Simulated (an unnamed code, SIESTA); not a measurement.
**Ta2Co (I4/mcm, 6 atoms in the cell) computed with different codes at matched settings**

Self-consistent single point.

```xyz
6
Lattice="-3.0421 3.0421 2.4828 3.0421 -3.0421 2.4828 3.0421 3.0421 -2.4828" Properties=species:S:1:pos:R:3 pbc="T T T"
Ta     4.0238     0.9817     0.0000
Ta    -0.9817     2.0604     2.4828
Ta     2.0604     0.9817     2.4828
Ta     0.9817     2.0604     0.0000
Co     0.0000     0.0000     3.7241
Co     0.0000     0.0000     1.2414
```

Shared settings, as the unnamed code writes them: kpoints.mp_grid.grid = 6 6 6; magnetization.spin_orbit = true; scf.occupations.method = fermi_dirac; scf.occupations.width = 0.1 eV. Potentials and cutoffs stand in the table.

```
code                                                                                                                                                               model  pressure (GPa)  largest force (eV/Å)       cutoff
------  ----------------------------------------------------------------------------------------------------------------------------------------------------------------  --------------  --------------------  -----------
SIESTA  GGA PBEsol with spin-orbit coupling, numerical atomic orbitals DZP, PseudoDojo PBEsol fully relativistic norm-conserving potentials (rewritten from UPF to PSML)               –                 0.063  grid 300 Ry
unnamed                                                                                                         PBEsol with spin-orbit coupling, PAW files made with PBE           -3.98                 0.016      default
```

A dash marks a value that a program does not give, or that is left out as unsure.

The spread over the programs that give each value: largest force within 0.047 eV/Å.

SIESTA uses small atom-centred bases, whose incompleteness enters pressures, forces and empty levels differently from a plane-wave cutoff.

The starting cell comes from a database of computed structures (which also holds hypothetical and non-ambient phases and stackings), without a prior relaxation at this level.

Keys are those of the unnamed code.
